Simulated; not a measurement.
WC, response to strain

The parent structure is WC (space group P-6m2, No. 187; a = 2.8991 Å, c = 2.8268 Å; relaxed with 0.1 eV smearing).

Strains are applied to the cell and any free atomic positions relax.

The values are results of plane-wave PAW DFT at the PBEsol level (unnamed code 420 eV), without spin-orbit coupling, not measurements.

Candidates:
(a) isotropic strain +2.50 %
(b) isotropic strain +1.50 %
(c) isotropic strain −0.50 %

Notes on the quantities. energy relative to the base: free energy F.

Order them by energy relative to the base, lowest first.

(c) isotropic strain −0.50 % (+3.0 meV/atom), (b) isotropic strain +1.50 % (+25 meV/atom), (a) isotropic strain +2.50 % (+68 meV/atom)

Whether these cells are dynamically stable was not tested. All final runs are without spin polarisation.
